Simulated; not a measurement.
Take ZrO$_{2}$ (space group Pca2_1, No. 29; a = 5.257 Å, b = 5.050 Å, c = 5.071 Å) as the base. Axes: x, y, z lie along a, b, c of the conventional cell.

Calculations: PBEsol, no SOC, earlier PAW set.

Perturbation: every lattice vector is stretched by 1.39 %, atoms relaxed at fixed cell.

Q: Predict the stress tensor and what it implies for the stiffness.

A: Stress of the strained cell less that of the base (GPa, compression positive):
```
  -7.17    0.00    0.00
   0.00   -8.23    0.00
   0.00    0.00   -7.78
```

Then B = −ΔP/(ΔV/V₀) with ΔV/V₀ = 0.0423 gives secant stiffness values (nonlinear terms included at this strain): B (at held cell shape, above the free-shape value) ≈ 183 GPa.

As a check, the harmonic strain energy −½ V₀ Δσ:ε is 11 meV/atom; the computed energy rise is 12 meV/atom.

No phonon test of stability was made. This is not the structure that ZrO2 has at room temperature and ambient pressure.
